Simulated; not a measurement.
# A computed series for BaH2: response to strain and stress

Base system: BaH₂ (space group P-3m1, No. 164).

```yaml
crystal:
  lattice:
    - [4.03554, 0.00000, 0.00000]
    - [-2.01777, 3.49488, 0.00000]
    - [0.00000, 0.00000, 3.45877]
  atoms:
    - { symbol: Ba, position: [0.00000, 0.00000, 0.00000] }
    - { symbol: H, position: [0.33333, 0.66667, 0.36917] }
    - { symbol: H, position: [0.66667, 0.33333, 0.63083] }
```

Cartesian axes are those of the cell as printed.

Atoms relax in every strained cell; under biaxial strain the out-of-plane vector relaxes, under stress the whole cell.

Computed with PBE-D3(BJ), PAW, 420 eV (without spin-orbit coupling).

Notes on the quantities. hole mass: principal values; electron mass: principal values.

| case | volume per atom | hole mass | band gap | electron mass |
|---|---|---|---|---|
| base | 16.26 Å³ | 0.19, 0.19, 2.0 mₑ | 0.71 eV | 0.29, 1.4, 1.4 mₑ |
| biaxial strain −2.23 %, plane normal [001] | 15.26 Å³ | 0.16, 0.16, 2.6 mₑ | 0.48 eV | 0.29, 1.3, 1.3 mₑ |
| biaxial strain −1.78 %, plane normal [001] | 15.44 Å³ | 0.17, 0.17, 2.5 mₑ | 0.53 eV | 0.29, 1.3, 1.3 mₑ |
| biaxial strain −1.49 %, plane normal [001] | 15.57 Å³ | 0.17, 0.17, 2.5 mₑ | 0.56 eV | 0.29, 1.3, 1.3 mₑ |
| biaxial strain +0.50 %, plane normal [001] | 16.49 Å³ | 0.20, 0.20, 1.9 mₑ | 0.75 eV | 0.29, 1.5, 1.5 mₑ |
| biaxial strain +0.61 %, plane normal [001] | 16.55 Å³ | – | 0.76 eV | 0.29, 1.5, 1.5 mₑ |
| isotropic strain +4.11 % | 18.35 Å³ | 0.23, 0.23, 1.4 mₑ | 1.03 eV | 0.30, 1.8, 1.8 mₑ |
| 5 GPa uniaxial compression along z | 14.68 Å³ | – | 0.35 eV | 0.26, 1.5, 1.5 mₑ |
| 1 GPa uniaxial compression along x (transforms to an Immm structure) | 15.95 Å³ | 0.15, 0.56, 0.64 mₑ | 0.97 eV | 0.14, 0.61, 1.2 mₑ |
| 1 GPa uniaxial compression along z | 15.70 Å³ | – | 0.61 eV | 0.28, 1.4, 1.4 mₑ |

Masses are band curvatures over ±0.01 Å⁻¹ around the edge. Under 1 GPa along x the cell leaves the P-3m1 structure for an Immm one of lower energy, with the lattice vector along x shortened from 4.04 to 3.53 Å, so that row shows another phase and not a small elastic response. Only the symmetry that the load breaks is released, and stability is untested. The cell may lie outside the range where this phase exists. BaH2 in this structure type is a model phase that may not exist.
